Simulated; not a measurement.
Consider the following.

```
CELL_PARAMETERS angstrom
      6.36338     0.00000     0.00000
      0.00000     6.36338     0.00000
      0.00000     0.00000     6.36338
ATOMIC_POSITIONS crystal
  Cs 0.00000 0.00000 0.00000
  Sn 0.50000 0.50000 0.50000
  I  0.00000 0.50000 0.50000
  I  0.50000 0.50000 0.00000
  I  0.50000 0.00000 0.50000
```

No spin polarisation.

Calculations: unnamed code, r2SCAN, PAW, cutoff 500 eV, no spin-orbit coupling. k-mesh 6×6×6 (Γ-centred); smearing 0.05 eV (Fermi–Dirac).

Question: Predict the hole mass.

Answer: 0.073 mₑ.

Question: Predict the electron mass (degenerate bands, along [100]).

Answer: 0.048, 0.85, 0.85 mₑ.

Question: Estimate the band gap.

Answer: 0.76 eV.

Question: Estimate the gap character.

Answer: Direct at R.

With I present, leaving out spin-orbit coupling can change the band edges. Load acts through the strain it causes; cell and atoms are relaxed under it. Masses are band curvatures over ±0.01 Å⁻¹ around the edge. No phonon test of stability was made. The cell was made from CsSnI3 in the cubic perovskite structure (space group Pm-3m, No. 221) by this change: pressure −1 GPa. Many cubic perovskites are stable only at high temperature; tilts and polar distortions were not tested.
